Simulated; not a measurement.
## (SrZrO3)3/(SrHfO3)7 cubic perovskite (001) superlattice on KTaO3 (SrZrO3 and SrHfO3 held in this type, which need not be the stable form; untilted and non-polar, as the cell's symmetry holds it, where a distortion can lie lower)

A (001) superlattice of 3 unit cells of SrZrO3 and 7 of SrHfO3 (both in the cubic perovskite type), in-plane lattice that of KTaO3; the cell holds Sr10O30Zr3Hf7 (SrZrO3 and SrHfO3 held in this type, which need not be the stable form; untilted and non-polar, as the cell's symmetry holds it, where a distortion can lie lower).

Levels used, each named beside its values: PBE (plane waves to 420 eV, PAW); HSE06 (plane waves to 420 eV, PAW). Geometries and values that name no level are of the first. Spin–orbit coupling is left out; PBE gaps are too small against experiment. Its k-point mesh 6×6×1, Fermi–Dirac width 0.01 eV. HSE06 ran on meshes of its own (4×4×1); its edges and gaps are taken over the mesh and over extra points off it, mostly where PBE has its edges.

| Item | Value |
|---|---|
| period | 42.22 Å |
| in-plane lattice vector | 4.025 Å |
| strain of bulk SrZrO3 held on this lattice, in plane and along the normal | -3.53 %, then +1.87 % |
| strain of bulk SrHfO3 held on this lattice, in plane and along the normal | -3.03 %, then +1.45 % |
| PBE gap of the superlattice over the mesh and listed points off it | 3.46 eV |
| HSE06 gap of the superlattice over the mesh and listed points off it | 4.99 eV |

```
CELL_PARAMETERS angstrom
      4.02460     0.00000     0.00000
      0.00000     4.02460     0.00000
      0.00000     0.00000    42.22301
ATOMIC_POSITIONS crystal
  Sr 0.00000 0.00000 0.00022
  O  0.50000 0.50000 0.00028
  Zr 0.50000 0.50000 0.05062
  O  0.50000 0.00000 0.05062
  O  0.00000 0.50000 0.05062
  Sr 0.00000 0.00000 0.10089
  O  0.50000 0.50000 0.10093
  Zr 0.50000 0.50000 0.15127
  O  0.50000 0.00000 0.15127
  O  0.00000 0.50000 0.15127
  Sr 0.00000 0.00000 0.20164
  O  0.50000 0.50000 0.20160
  Zr 0.50000 0.50000 0.25191
  O  0.50000 0.00000 0.25191
  O  0.00000 0.50000 0.25191
  Sr 0.00000 0.00000 0.30231
  O  0.50000 0.50000 0.30225
  Hf 0.50000 0.50000 0.35211
  O  0.50000 0.00000 0.35211
  O  0.00000 0.50000 0.35211
  Sr 0.00000 0.00000 0.40204
  O  0.50000 0.50000 0.40199
  Hf 0.50000 0.50000 0.45185
  O  0.50000 0.00000 0.45185
  O  0.00000 0.50000 0.45185
  Sr 0.00000 0.00000 0.50172
  O  0.50000 0.50000 0.50170
  Hf 0.50000 0.50000 0.55156
  O  0.50000 0.00000 0.55156
  O  0.00000 0.50000 0.55156
  Sr 0.00000 0.00000 0.60142
  O  0.50000 0.50000 0.60141
  Hf 0.50000 0.50000 0.65127
  O  0.50000 0.00000 0.65127
  O  0.00000 0.50000 0.65127
  Sr 0.00000 0.00000 0.70111
  O  0.50000 0.50000 0.70112
  Hf 0.50000 0.50000 0.75097
  O  0.50000 0.00000 0.75097
  O  0.00000 0.50000 0.75097
  Sr 0.00000 0.00000 0.80081
  O  0.50000 0.50000 0.80083
  Hf 0.50000 0.50000 0.85068
  O  0.50000 0.00000 0.85068
  O  0.00000 0.50000 0.85068
  Sr 0.00000 0.00000 0.90049
  O  0.50000 0.50000 0.90055
  Hf 0.50000 0.50000 0.95042
  O  0.50000 0.00000 0.95042
  O  0.00000 0.50000 0.95042
```
